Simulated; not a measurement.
## Hypothetical P6_3/mmc HgI2, element substitutions

The parent structure is HgI₂ in the 2H-MoS2 type structure (space group P6_3/mmc, No. 194; a = 4.071 Å, c = 13.559 Å; a hypothetical phase, not in the database extracts checked; layered, stacked along the Cartesian z axis).

Each row replaces one element on all its sites; cell and atoms are relaxed.

Levels (PAW, earlier PAW set): PBEsol-D3(BJ) (420 eV, no spin-orbit coupling); r2SCAN (500 eV, no SOC); HSE06 (420 eV, scalar-relativistic without spin-orbit coupling); PBEsol+SOC (420 eV, noncollinear with spin-orbit coupling).

Band gaps by level, all at the geometries relaxed with PBEsol-D3(BJ):

| case | PBEsol-D3(BJ) | r2SCAN | HSE06 | PBEsol+SOC |
|---|---|---|---|---|
| base | zero | 0.27 eV | – | zero |
| I → F | 0.47 eV | 0.97 eV | 2.25 eV | 0.35 eV |
| I → Pb | zero | zero | – | zero |
| I → Br | 0.92 eV | 1.41 eV | 2.00 eV | 0.92 eV |

Single points use the geometry relaxed with PBEsol-D3(BJ). HSE06 was sampled on its mesh, a few special points and the semilocal edge points, so its gap is an upper bound. The spin-orbit shifts are approximate. Spin-orbit coupling, missing from the scalar runs, can matter with Hg and I. No phonon test of stability was made. As relaxed here, HgF2, HgPb2 and HgBr2 are hypothetical phases, not in the database extracts checked. The runs without spin-orbit coupling are not spin-polarised. HgF2 and HgPb2 changed shape or symmetry markedly on relaxing and may have left the parent's structure type. A zero or small gap of HgI2 can be the functional's error rather than a property of the material.
